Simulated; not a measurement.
**Pt: transverse stress against strain**

Pt (fcc, Fm-3m, 15.667 Å³/atom at rest, cube axes along x, y and z) under a strain ε along a cube axis (axis z), the other axes held. PBE in a plane-wave DFT program (PAW, default set), 420 eV, 28×28×28 Γ-centred mesh, Fermi-Dirac smearing 0.10 eV; ions are relaxed within the symmetry of each cell. Stress is positive for a compressed cell.

Here s stands for strain and y for stress xx.

```
strain (%)  stress xx (GPa)
----------  ---------------
-1.50                  3.44
-1.00                  2.25
-0.50                  1.10
0.00                   0.00
0.50                  -1.06
1.00                  -2.08
1.50                  -3.06
3.00                      ?
```

Q: Using a straight line, estimate the missing y at s = 3.00 from the other rows, showing the fit.

A: Means: s 0, y 0.084. About the means, the sum of products is -15.160 and the sum of squares of s is 7.0000; the slope is their ratio. Least squares gives y = 0.084 - 2.1657·s. Residuals (row less fit): 0.107, 0.000, -0.067, -0.084, -0.061, 0.002, 0.105; standard error 0.087 (degrees of freedom: 5). The slope gives the elastic constant C12 = 217 ± 3 GPa. At the withheld row, y = 0.084 - 2.1657 × 3.0 = -6.413 GPa. The calculation gives -5.77 GPa, 0.643 GPa above the prediction (7.0 % of the range of y in the table). The row lies outside the fitted rows, so this is an extrapolation. From the scatter of the fitted rows alone, a prediction at this place has a standard error of 0.135 GPa, so the miss is 4.8 times that.

One order more, fitted to all 13 runs of the series, follows each within 0.02, so the miss is the next term of a smooth law. In a metal these values are sensitive to mesh and smearing; energies are taken to zero smearing, stresses follow the free energy. Rows are the converged runs of the series near zero and its far end; series whose fitted rows scatter by over a few per cent of the range, as at a crossing or softening among them, aren't shown in this form. Most that stay on the fit to the last digits aren't either.
